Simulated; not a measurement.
# (Ga,Al)2O3: Al3GaO6

A 40-atom cell of (Ga,Al)2O3 started in the beta-gallia structure, site fractions Ga 0.250, Al 0.750, short-range order 0.00 in the first shell of the mixed sites (0 is random, a negative value favours unlike neighbours), space group P1 at the end.

The mixing enthalpy is taken against the end members in the beta-gallia type (which need not be the stable form of Al2O3), relaxed in the same cell and mesh.

The numbers are results of PBE (plane waves to 420 eV, PAW), not measurements. No spin–orbit coupling; PBE gaps are too small against experiment. Its k-point mesh 4×2×4, Fermi–Dirac width 0.01 eV.

The volume per atom comes out as 9.98 Å³, the Al–O bonds is 1.885 Å on average, from 1.764 to 2.061 (60) and the Ga–O bonds is 1.951 Å on average, from 1.837 to 2.099 (20). The mixing enthalpy per site of the mixed sublattice is 14 meV and the departure of the mean lattice parameter from Vegard's line is under 0.15 %, inside the noise of the relaxations. The PBE gap over the mesh and listed points off it comes out as 3.53 eV.

```yaml
crystal:
  lattice:
    - [-0.00088, -5.95263, -0.00101]
    - [11.72360, 0.00123, -2.90168]
    - [-0.00147, 0.00097, 5.71903]
  atoms:
    - { symbol: Al, position: [0.00262, 0.08683, 0.79280] }
    - { symbol: Ga, position: [0.49812, 0.08643, 0.79059] }
    - { symbol: Al, position: [0.25183, 0.59310, 0.79844] }
    - { symbol: Al, position: [0.74797, 0.59305, 0.79794] }
    - { symbol: Al, position: [0.00187, 0.90666, 0.20232] }
    - { symbol: Al, position: [0.49824, 0.90720, 0.20174] }
    - { symbol: Al, position: [0.25192, 0.41227, 0.20797] }
    - { symbol: Ga, position: [0.74800, 0.41461, 0.20719] }
    - { symbol: Al, position: [0.00094, 0.65985, 0.31594] }
    - { symbol: Al, position: [0.49920, 0.66087, 0.31829] }
    - { symbol: Al, position: [0.24908, 0.15614, 0.31790] }
    - { symbol: Ga, position: [0.75126, 0.15519, 0.31117] }
    - { symbol: Ga, position: [0.00186, 0.34474, 0.68855] }
    - { symbol: Al, position: [0.49719, 0.34405, 0.68169] }
    - { symbol: Al, position: [0.24915, 0.83925, 0.68329] }
    - { symbol: Al, position: [0.75097, 0.84005, 0.68307] }
    - { symbol: O, position: [0.00985, 0.15923, 0.10226] }
    - { symbol: O, position: [0.49092, 0.16080, 0.11097] }
    - { symbol: O, position: [0.25098, 0.66322, 0.11014] }
    - { symbol: O, position: [0.74902, 0.65984, 0.11126] }
    - { symbol: O, position: [0.99990, 0.83720, 0.89020] }
    - { symbol: O, position: [0.50019, 0.83962, 0.88890] }
    - { symbol: O, position: [0.25931, 0.34320, 0.89749] }
    - { symbol: O, position: [0.74055, 0.33636, 0.88858] }
    - { symbol: O, position: [0.00987, 0.16943, 0.56639] }
    - { symbol: O, position: [0.49020, 0.17560, 0.56379] }
    - { symbol: O, position: [0.25100, 0.67532, 0.56939] }
    - { symbol: O, position: [0.74878, 0.67466, 0.56845] }
    - { symbol: O, position: [0.99974, 0.82413, 0.43067] }
    - { symbol: O, position: [0.50028, 0.82584, 0.43190] }
    - { symbol: O, position: [0.25554, 0.32719, 0.42914] }
    - { symbol: O, position: [0.74372, 0.32811, 0.44033] }
    - { symbol: O, position: [0.00928, 0.49956, 0.25982] }
    - { symbol: O, position: [0.49048, 0.50182, 0.26424] }
    - { symbol: O, position: [0.25002, 0.99205, 0.25393] }
    - { symbol: O, position: [0.75019, 0.98800, 0.25274] }
    - { symbol: O, position: [0.99969, 0.51235, 0.74809] }
    - { symbol: O, position: [0.50003, 0.50763, 0.74588] }
    - { symbol: O, position: [0.24128, 0.99779, 0.73653] }
    - { symbol: O, position: [0.75898, 0.00075, 0.74000] }
```
